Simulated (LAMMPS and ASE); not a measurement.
Interatomic potentials scored against PBE on 6 thermal frames of Ge5Sb27 melt or glass, 64 atoms, from CHGNet MD at 300 K and 0 GPa (started from the quench; by its diffusion the run was liquid, though the real alloy is solid at this temperature).

Reference: DFT, PBE, plane waves, the unnamed code's soft norm-conserving pseudopotentials, run with the unnamed code at one k-point, whose own sampling error enters the misses (most for metals); rms force 0.47 eV/Å, static pressure 0.7 GPa, which carries the basis error of a finite cutoff. Potentials ran in LAMMPS and ASE. The frames were drawn by MD with CHGNet 0.3.0, so they lie where that potential goes, which can favour it. The MPtrj networks were trained on PBE and PBE+U, and their training set holds relaxations of crystals. Potentials trained on another functional, or fitted to measurement, also carry the gap between that and the reference.

- SevenNet-0: SevenNet-0, trained on MPtrj
- CHGNet 0.3.0: CHGNet 0.3.0, trained on MPtrj (PBE and PBE+U)
- CHGNet r2SCAN: CHGNet transfer-learned on r2SCAN data
- SevenNet-l3i5: SevenNet-l3i5, trained on MPtrj

```tsv
potential	force RMSE (eV/Å)	RMSE over rms force	force correlation	relative energy RMSE (meV/atom)	static pressure miss (GPa)
SevenNet-l3i5	0.21	0.44	0.90	5.1	+0.0
SevenNet-0	0.23	0.49	0.87	9.7	-0.6
CHGNet 0.3.0	0.34	0.72	0.73	7.5	-0.8
CHGNet r2SCAN	0.48	1.02	0.13	7.0	-1.4
```
